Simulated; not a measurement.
**Pt: response to strain**

Start from Pt in the fcc (Cu type) structure (space group Fm-3m, No. 225; a = 3.9418 Å; relaxed with 0.1 eV smearing).

Strains are applied to the cell and any free atomic positions relax.

All numbers come from r2SCAN, spin-orbit coupling left out.

Candidates:
(a) isotropic strain +1.00 %
(b) isotropic strain +3.00 %
(c) isotropic strain +0.50 %
(d) isotropic strain +2.00 %

Notes on the quantities. energy relative to the base: free energy F.

Question: Order them by energy relative to the base, highest first.

Answer: (b) isotropic strain +3.00 % (+91 meV/atom), (d) isotropic strain +2.00 % (+42 meV/atom), (a) isotropic strain +1.00 % (+11 meV/atom), (c) isotropic strain +0.50 % (+2.8 meV/atom)

No phonon test of stability was made. All final runs are without spin polarisation. Pt lies near a magnetic instability that expansion can trigger; it was not tested.
